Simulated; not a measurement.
Antifluorite Na₂O was calculated with HSE06-D3(BJ) (PAW).

Run with plane-wave cutoff 460 eV, 8×8×8 k mesh, Fermi–Dirac smearing 0.01 eV, scalar-relativistic PAW data made under PBE.

The direct gap at Γ against volume; x = 100 ln(V/12.959 Å³). One gap is withheld.

```tsv
V (Å³/atom)	x	gap (eV)
12.311	-5.13	4.089
12.602	-2.79	3.967
12.959	0.00	3.825
13.283	2.47	3.702
13.607	4.88	?
```

Fit a straight line to the rows shown, give the volume deformation potential and predict the withheld gap.

Means of the 4 rows: x̄ = -1.362, ȳ = 3.8958 eV. Σ(x − x̄)(y − ȳ) = -1.6687 and Σ(x − x̄)² = 32.776, so the slope is -0.0509 eV per unit of x, and dE_g/d ln V = -5.1 eV. At x = 4.88: 3.8958 + (-0.0509) × (4.88 − (-1.362)) = 3.578 eV. The run gives 3.586 eV, 0.008 eV above the line, as the curve bends the same way over all rows.
